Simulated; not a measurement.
This input is the reference run, TiSi₂ (space group Fddd, No. 70), computed with PBEsol/PAW, no spin-orbit coupling:

Input:
```yaml
crystal:
  lattice:
    - [0, 4.0901075809, 4.2499330527]
    - [2.3800763064, 0, 4.2499330527]
    - [2.3800763064, 4.0901075809, 0]
  atoms:
    - { symbol: Si, position: [0.6637241957, 0.3362758043, 0.6637241957] }
    - { symbol: Si, position: [0.3362758043, 0.6637241957, 0.3362758043] }
    - { symbol: Si, position: [0.5862758043, 0.9137241957, 0.5862758043] }
    - { symbol: Si, position: [0.9137241957, 0.5862758043, 0.9137241957] }
    - { symbol: Ti, position: [0, 0, 0] }
    - { symbol: Ti, position: [0.25, 0.25, 0.25] }
basis: { ecutwfc: 420, ecutrho_ratio: 4, xc_grid: 2, fft_grid_basis: typed }
kpoints: { mp_grid: { grid: [13, 13, 13] } }
hamiltonian:
  xc: pbesol
  dispersion: none
  pseudopotentials: { kind: paw }
scf: { occupations: { method: fermi_dirac, width: 0.05 }, convergence: { dr2_threshold: 0.0000000006 } }
output: { forces: true, stress: true }
```

**Question.** Write the input for this change: strain tensor (xx, yy, zz, yz, xz, xy) = (−0.75, +1.29, −0.23, −0.53, +0.11, +0.28) %; the atoms relax in the strained cell.

**Answer.** 
Input:
```yaml
crystal:
  lattice:
    - [0.0157102256, 4.1203453235, 4.2184806365]
    - [2.3666881638, -0.0159794353, 4.2426572868]
    - [2.3734735299, 4.1494151785, -0.0191784901]
  atoms:
    - { symbol: Si, position: [0.6637241957, 0.3362758043, 0.6637241957] }
    - { symbol: Si, position: [0.3362758043, 0.6637241957, 0.3362758043] }
    - { symbol: Si, position: [0.5862758043, 0.9137241957, 0.5862758043] }
    - { symbol: Si, position: [0.9137241957, 0.5862758043, 0.9137241957] }
    - { symbol: Ti, position: [0, 0, 0] }
    - { symbol: Ti, position: [0.25, 0.25, 0.25] }
basis: { ecutwfc: 420, ecutrho_ratio: 4, xc_grid: 2, fft_grid_basis: typed }
kpoints: { mp_grid: { grid: [13, 13, 13] } }
hamiltonian:
  xc: pbesol
  dispersion: none
  pseudopotentials: { kind: paw }
scf: { occupations: { method: fermi_dirac, width: 0.05 }, convergence: { dr2_threshold: 0.0000000006 } }
relax: { f_tol: 0.005, max_steps: 50 }
output: { forces: true, stress: true }
checkpoint: { write: state.ck, write_every: 1000 }
```
This is the input that was run.

No phonon test of stability was made. The final runs are not spin-polarised.
